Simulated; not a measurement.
Data:

```yaml
crystal:
  lattice:
    - [4.63677, 0.00000, 0.00000]
    - [0.00000, 4.63677, 0.00000]
    - [2.31838, -2.31838, 3.18956]
  atoms:
    - { symbol: Ba, position: [0.00000, 0.00000, 0.00000] }
    - { symbol: S, position: [0.50000, 0.50000, 0.00000] }
```

No spin polarisation.

Method: plane-wave PAW DFT at the PBE level (unnamed code 420 eV), scalar-relativistic without spin-orbit coupling. k-mesh 9×9×9 (Γ-centred); smearing 0.05 eV (Fermi–Dirac).

Question: What space group does the calculation give?

Answer: I4/mmm (No. 139).

Question: What is the computed band gap?

Answer: 2.21 eV.

The cells carry an imposed strain or load. Whether these cells are dynamically stable was not tested. The cell was made from BaS in the rock salt structure (space group Fm-3m, No. 225) by this change: biaxial strain +2.00 %, plane normal [001], relaxed out of plane.
